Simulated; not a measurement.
Data:

Host crystal: corundum, with a band gap (PBE, scalar-relativistic without spin-orbit coupling).

End structure of CH4 on the (0001) surface of corundum (every outer O closed by H; a constructed slab, bottom: 3 O), one in a cell of 20 Å², started at the site 'top H #2':

```xyz
29
Lattice="4.8088 0.0000 0.0000 -2.4044 4.1645 0.0000 0.0000 0.0000 27.5000" Properties=species:S:1:pos:R:3 pbc="T T T"
O      1.4084     2.8738    10.4589
O     -0.8867     4.1310    10.5192
O     -0.7998     1.4771    10.4779
Al    -0.1076     0.0228    11.3873
Al    -0.0783     2.8112    11.7106
O      0.6542     1.3127    12.6502
O     -1.7377     2.9118    12.6473
O      3.2413     0.0344    12.6452
Al     2.3209     1.4243    13.4716
Al    -0.0796     0.0322    14.0075
O      3.8103     1.4238    14.8329
O      1.5812     2.6978    14.8276
O      1.5831     0.1335    14.8357
Al    -0.0805     2.8105    15.7620
Al     2.3218     1.3921    16.0867
O      0.6152     4.1309    17.0117
O      0.7122     1.5104    16.9832
O     -1.6279     2.7738    16.9478
H      1.9216     2.0383    10.4307
H      1.5573    -0.3671     9.6147
H      4.5053     1.6129     9.6573
H      1.5963     4.1552    17.0255
H      0.8210     1.9749    17.8250
H     -1.3298     2.6555    17.8576
C     -0.0542     2.7222    20.1934
H      0.8984     2.2270    20.4163
H      0.0855     3.4334    19.3682
H     -0.7957     1.9590    19.9244
H     -0.4001     3.2606    21.0826
```

Set-up: 29 atoms, 8.3 Å thick at the start with caps and adatoms under the adsorbate (thin: gaps and levels are the slab's own); mesh 5x5x1; 0.01 eV smearing; dipole correction on; 11 atoms held, the rest relaxed; no symmetry held; no spin, no spin-orbit, no U. At the end no host atom lies within bonding distance. In D3-corrected PBE it is, or lies within 0.03 eV of, the lowest of the starts that converged.

A negative adsorption energy means that the adsorbate is more stable on the surface than in its reference.

Q: What is the computed adsorption energy against CH4(g) (PBE with D3(BJ) dispersion)?

A: -4.9 kcal/mol

Q: Estimate the highest filled level below the top vacuum level that PBE with D3(BJ) dispersion returns for this input.

A: 5.33 eV

Q: Estimate the gap of the slab on its k-mesh that PBE with D3(BJ) dispersion returns for this input.

A: 4.18 eV

Q: Give the change of the step from the bottom to the top vacuum level, against the clean slab at the level PBE with D3(BJ) dispersion.

A: -0.17 eV
